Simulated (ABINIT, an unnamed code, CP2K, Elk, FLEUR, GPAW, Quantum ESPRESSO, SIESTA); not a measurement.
**One structure in several programs: ZrN (Fm-3m, 2 atoms in the cell)**

Self-consistent single point, at a second geometry (lattice scaled by 0.98). First geometry:

```yaml
crystal:
  lattice:
    - [0.00000, 2.33992, 2.33992]
    - [2.33992, 0.00000, 2.33992]
    - [2.33992, 2.33992, 0.00000]
  atoms:
    - { symbol: Zr, position: [0.50000, 0.50000, 0.50000] }
    - { symbol: N, position: [0.00000, 0.00000, 0.00000] }
```

Shared settings, as the unnamed code writes them: kpoints.mp_grid.grid = 8 8 8; scf.occupations.method = fermi_dirac; scf.occupations.width = 0.05 eV. Potentials and cutoffs stand in the table.

| code | model | ΔF from the first geometry (meV/atom) | pressure (GPa) | cutoff |
|---|---|---|---|---|
| Elk | PBE, all-electron FP-LAPW, Elk's shipped species files, APW+lo basis with extra local orbitals | -24.7 | – | rgkmax 8 |
| GPAW | PBE, GPAW PAW datasets PBE (gpaw-data 1.0.1) | -32.5 | – | 900 eV |
| ABINIT | PBE, norm-conserving pseudopotentials (PseudoDojo nc-sr-05 PBE standard) | -25.2 | 1.82 | 42 Ha |
| Quantum ESPRESSO | PBE, PseudoDojo standard norm-conserving (PBE) pseudopotentials | -25.2 | 1.83 | 85 Ry |
| unnamed code | PBE, default PAW files | -26.2 | 1.26 | default |
| FLEUR | PBE, all-electron FLAPW (FLEUR), scalar-relativistic valence | -27.9 | – | Kmax 4 1/bohr |
| SIESTA | GGA PBE, numerical atomic orbitals DZP, PseudoDojo PBE standard norm-conserving potentials (rewritten from UPF to PSML) | -10.4 | 5.33 | grid 350 Ry |
| CP2K | PBE, GPW, DZVP-MOLOPT-SR-GTH basis, GTH-PBE potentials (GTH_POTENTIALS) | -28.3 | 1.21 | grid 500 Ry |

A dash marks a value that a program does not give, or that is left out as unsure.

The spread over the programs that give each value: ΔF from the first geometry within 22.1 meV/atom; pressure within 4.12 GPa.

SIESTA and CP2K use small atom-centred bases, whose incompleteness enters pressures, forces and empty levels differently from a plane-wave cutoff. Elk and FLEUR treat all electrons, but the usual bases taken here (sphere radii, linearisation, local orbitals, empty states) were not tested for convergence, so the values are no reference for the others. The unnamed code's pressure is given at a fixed set of plane waves, as the other plane-wave codes print theirs; with its correction for the finite basis it is 1.63 GPa (the shift of 0.37 GPa shows how far the cutoff is from converged). The pressure of GPAW is left out: its cutoff lies under the one at which its stress was checked. In the pressure, SIESTA (by 3.50) lies more than 1 GPa from the median of the plane-wave programs.

The starting cell comes from a database of computed structures (which also holds hypothetical and non-ambient phases and stackings), without a prior relaxation at this level. Its lattice was rescaled by a random factor within 2.5 % of one. For this run, on top of that: lattice scaled by 0.98.

Keys are those of the unnamed code.
